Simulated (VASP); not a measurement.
ZnSe: energy against strain

ZnSe (zinc blende, F-43m, 22.361 Å³/atom and stress up to 0.20 GPa in the relaxed cell, cube axes along x, y and z) under a strain ε along a cube axis (axis z), the other axes held. PBEsol in VASP (plane waves, PAW), 480 eV, 10×10×10 Γ-centred mesh, Gaussian smearing 0.05 eV; ions are relaxed, or left where forces stay under 0.02 eV/Å, within the symmetry of each cell.

Here s stands for strain and y for E less E0.

```csv
strain (%),E less E0 (meV/atom)
-3.00,?
-1.50,1.92
-1.00,0.96
-0.50,0.33
0.00,0.00
0.50,0.00
1.00,0.30
1.50,0.90
```

**Question.** Using a parabola, estimate the missing y at s = -3.00 from the other rows, showing the fit.

**Answer.** Least squares gives y = 0.006 - 0.3364·s + 0.6243·s². Residuals (row less fit): 0.005, -0.007, 0.000, -0.006, 0.006, 0.006, -0.006; standard error 0.007 (degrees of freedom: 4). Twice the quadratic coefficient over the volume, 2 × 0.6243 meV × 10⁴ × 0.1602 / 22.361 Å³, is the elastic constant C11 = 89.5 ± 0.5 GPa (± standard error of the fit, which holds the terms cut off). At the withheld row, y = 0.006 - 0.3364 × (-3.0) + 0.6243 × (-3.0)² = 6.634 meV/atom. The calculation gives 6.77 meV/atom, 0.136 meV/atom above the prediction (2.0 % of the range of y in the table). The row lies outside the fitted rows, so this is an extrapolation. From the scatter of the fitted rows alone, a prediction at this place has a standard error of 0.028 meV/atom, so the miss is 4.9 times that.

A polynomial of degree 3 through the 12 other runs of the series gives 6.76 there, so most of the miss is curvature that the fit leaves out. Rows are the converged runs of the series near zero and its far end; series whose fitted rows scatter by over a few per cent of the range, as at a crossing or softening among them, aren't shown in this form, nor equations of state whose B0' disagrees with the runs' pressures. Most that stay on the fit to the last digits aren't either.
